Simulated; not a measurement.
Start from WC (space group P-6m2, No. 187; a = 2.922 Å, c = 2.846 Å; relaxed with 0.1 eV smearing). Axes: x lies along a and z along c of the hexagonal cell.

(Cell as relaxed with PBE.)

Levels (PAW): PBE (420 eV, no spin-orbit coupling); r2SCAN (500 eV, no spin-orbit coupling).

Each level relaxes its own structure.

| base | PBE | r2SCAN |
|---|---|---|
| volume per atom | 10.53 Å³ | 10.42 Å³ |
| lattice parameter a | 2.922 Å | 2.913 Å |
| band gap | zero | zero |

It is then changed as follows: the cell is compressed by 2.01 % along y with no lateral relaxation; the atoms relax in the strained cell.

```json
[
 {"quantity": "energy relative to the base (free energy F)", "PBE": "+9.6 meV/atom", "r2SCAN": "?"},
 {"quantity": "stress (xx, yy, zz, yz, xz, xy; compression positive)", "PBE": "(5.0, 14.9, 3.6, 0.0, 0.0, 0.0) GPa", "r2SCAN": "?"},
 {"quantity": "band gap", "PBE": "zero", "r2SCAN": "?"}
]
```

Task: Given the PBE results, estimate those of r2SCAN.

Result: 
- energy relative to the base (free energy F), r2SCAN: +10 meV/atom
- stress (xx, yy, zz, yz, xz, xy; compression positive), r2SCAN: (5.2, 15.7, 3.7, 0.0, 0.0, 0.0) GPa
- band gap, r2SCAN: zero

PBE's energy relative to the base lies 0.4 meV/atom below r2SCAN's; the two agree on the band gap. Neither level is exact; r2SCAN is the comparison here, not a measurement.

Whether these cells are dynamically stable was not tested. All final runs are without spin polarisation.
